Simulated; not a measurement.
## What biaxial strain +1.20 %, plane normal [001], relaxed out of plane does to MoS2

Consider MoS2 (space group P6_3/mmc, No. 194; a = 3.109 Å, c = 11.709 Å; layered, stacked along the Cartesian z axis). Axes: x lies along a and z along c of the hexagonal cell.

The change: tensile biaxial strain of 1.20 % in the plane normal to [001], as in epitaxy on a mismatched substrate; the out-of-plane cell vector and the atoms relax.

Computed with PBEsol-D3(BJ) (PAW, without spin-orbit coupling). Settings: 12×12×3 k-points, 0.05 eV Fermi–Dirac smearing.

The volume per atom rises by 0.326 Å³ (16.34 Å³ → 16.66 Å³) and the space group is still P6_3/mmc (No. 194). The shortest interatomic distance goes up by 0.008 Å, from 2.380 Å to 2.388 Å and the pressure (mean of the normal stresses, compression positive) goes from zero to -2.37 GPa. The band gap hardly moves (0.52 eV against 0.51 eV) and the gap character stays indirect, Γ → K–Γ (44 % along). The smallest direct gap decreases by 0.14 eV, from 1.79 eV to 1.65 eV and the width of the top valence band increases by 0.02 eV, from 1.88 eV to 1.90 eV. The hole mass goes from 1.1 mₑ along c, 0.50 mₑ across (at Γ) to 1.3 mₑ out of plane, 0.44 mₑ in plane (at Γ) and the valence-band top at Γ (three highest levels, from the VBM) becomes 0.00, -0.92, -1.50 eV (base: 0.00, -0.96, -1.60 eV). The out-of-plane strain amounts to -0.41 % and the ratio −ε⊥/ε∥ amounts to 0.34. The mean in-plane stress (compression positive) comes out as -3.5 GPa.

Cost of the whole job for the changed cell (relaxation, final SCF and bands): very roughly 50 core-seconds.

Masses are band curvatures over ±0.01 Å⁻¹ around the edge. Stability against distortions was not tested.
